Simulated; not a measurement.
```xyz
16
Lattice="4.0776 0.0000 0.0000 0.0000 5.7506 0.0000 0.0000 0.0000 16.3330" Properties=species:S:1:pos:R:3 pbc="T T T"
Ge     0.0000     0.0404     0.0333
Ge     2.0388     1.4756    -0.0139
Ge     2.0388     2.8435     2.0584
Ge     0.0000     4.2812     2.0378
Ge     0.0000    -0.0188     4.0800
Ge     2.0388     1.4185     4.0954
Ge     2.0388     2.8549     6.1271
Ge     0.0000     4.2925     6.1271
Ge     0.0000    -0.0188     8.1743
Ge     2.0388     1.4185     8.1589
Ge     2.0388     2.8435    10.1959
Ge     0.0000     4.2812    10.2164
Ge     0.0000     0.0404    12.2210
Ge     2.0388     1.4756    12.2682
Ga     2.0388     2.9064    14.2937
As     0.0000     4.3693    14.2937
```

Level of theory: PBE (plane waves to 420 eV, PAW). No spin–orbit coupling; PBE gaps are too small against experiment. Its k-point mesh 8×6×2, Fermi–Dirac width 0.01 eV.

Problem. This cell holds two materials in layers. Name them, and give its gap.

Solution. A (110) superlattice of 7 layers of Ge and 1 of GaAs (both in the zinc blende type), in-plane lattice that of Ge; the cell holds Ge14Ga1As1; the substrate's cell, relaxed on its own mesh, departs from cubic by 0.3 %.
The strain of bulk GaAs held on this lattice, in plane and along the normal comes out as +0.37 and +0.09 %, then -0.12 %. The PBE gap of the superlattice over the mesh and listed points off it is closed, bands overlapping by 0.2 eV.
